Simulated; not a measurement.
Worked example: self-consistent single point of Ni₃Al (Pm-3m, 4 atoms in the cell) in the unnamed code.

Level of theory: LDA (PW92), PAW files made with PBE (plane waves; the unnamed code).

```
CELL_PARAMETERS angstrom
      3.52716     0.00000     0.00000
      0.00000     3.52716     0.00000
      0.00000     0.00000     3.52716
ATOMIC_POSITIONS crystal
  Al 0.00000 0.00000 0.00000
  Ni 0.00000 0.50000 0.50000
  Ni 0.50000 0.00000 0.50000
  Ni 0.50000 0.50000 0.00000
```
Moments meant for the start (each program seeds them in its own way; μB, in the order of the atoms Al Ni Ni Ni): 0.0 0.5 0.5 0.5.

Reference input (self-consistent single point, DFT, LDA (PW92), plane waves, PAW files made with PBE): basis.ecutwfc = 420 eV; kpoints.mp_grid.grid = 12 12 12; hamiltonian.xc = lda; hamiltonian.pseudopotentials = {kind: paw} (an earlier, softer set of the program's PAW files); magnetization.spin_polarized = true; scf.occupations.method = cold; scf.occupations.width = 0.2 eV. This run's input differs from it in these lines:

Unnamed-code input:
```diff
@@ -21,3 +21,3 @@
 scf:
-  occupations: { method: cold, width: 0.2 }
+  occupations: { method: cold, width: 0.1 }
 output:
```

Output, abridged:

```
SCF iter   1: F=—  HF=-17832.619260 eV  |F-HF|=—  |Δ(HF+E_count)|=         —  Δρ=8.28e-2 (↑8.28e-2 ↓3.68e-2)  dr2=2.99e0  dr2_m=3.33e-1  M=0.646 μB ∫|m|=0.773 μB  β_m=0.30  ethr=3.10e-3  ⟨swp⟩=5.2  Hψ=21530  notcnv=0  defer=32
Mixer restart at iter 1: flushing history
all-band conjugate gradients solve this SCF's bands
preconditioner: auto → Kerker (q_TF=auto, 2.850 Å⁻¹)
   [... lines left out ...]
SCF iter  16: F=—  HF=-17834.867636 eV  |F-HF|=—  |Δ(HF+E_count)|=   4.11e-7  S|Δr|=    0.00e0  Δρ=3.85e-5 (↑1.96e-5 ↓3.85e-5)  dr2=1.31e-7  dr2_m=3.33e-7  M=0.667 μB ∫|m|=0.802 μB  β_m=0.83  ethr=1.75e-10  ⟨swp⟩=9.2  Hψ=27375  notcnv=0
SCF iter  17: F=-17834.867636 eV  HF=-17834.867636 eV  |F-HF|=6.81e-9  |Δ(HF+E_count)|=   6.95e-8  S|Δr|=    0.00e0  Δρ=2.94e-6 (↑2.94e-6 ↓1.35e-6)  dr2=7.43e-9  dr2_m=7.85e-10  M=0.668 μB ∫|m|=0.803 μB  ethr=1.75e-10  ⟨swp⟩=2.5  Hψ=20300  notcnv=0
SCF 1 converged in 17 iterations: F = -17834.867636 eV  dr2 = 7.43e-9
Stability not checked (fill_not_monotonic)
Magnetization: 0.6676 μB (28.8338 up, 28.1662 down)
Absolute magnetization: 0.8032 μB (∫|ρ↑−ρ↓|, with the PAW one-centre terms)
Spin contamination: 0.0047 ħ² per cell (⟨S²⟩ above its minimum at these occupations)
Per-site moments (μB) at R_I (Å): [(-0.014012585559384599, 1.0288074861611012), (0.24288784803082658, 1.0288074861611012), (0.2428878480308272, 1.0288074861611012), (0.24288784803082675, 1.0288074861611012)]
Free energy (F): -17834.867636 eV
Internal energy: -17834.870374 eV  (E = F + TS)
E sigma→0 (E₀):  -17834.868549 eV
   [... lines left out ...]
Fermi energy:    15.810642 eV
   [... lines left out ...]
  atom   1  Al     0.00000000    -0.00000000     0.00000000
   [... zero for the other atoms too ...]
--- Stress (GPa, compression-positive) ---
       -8.092086       0.000000       0.000000
       -0.000000      -8.092086       0.000000
        0.000000       0.000000      -8.092086
  P = ⅓ Tr σ = -8.0921 GPa (-80.921 kbar)
  The stress holds the Pulay correction. Without it, at fixed plane waves, as pw.x and ABINIT print it: P = -8.1561 GPa
```

The run converged in 17 iterations. Against the reference run the free energy goes down by 1.8 meV/atom, the pressure goes from -8.26 to -8.09 GPa and the net moment grows noticeably, from 0.14 to 0.17 μB/atom.

The starting cell has typed, rounded lattice constants, without a prior relaxation at this level. Its lattice was rescaled by a random factor within 2.5 % of one. The magnetic order is the one reached from the typed start; others were not searched systematically. With a pressure of about -8 GPa the cell is away from its equilibrium volume at this level. The unnamed code's pressure includes its estimate of the finite-basis (Pulay) stress.

Cost on one core of a shared machine: roughly 40 s.
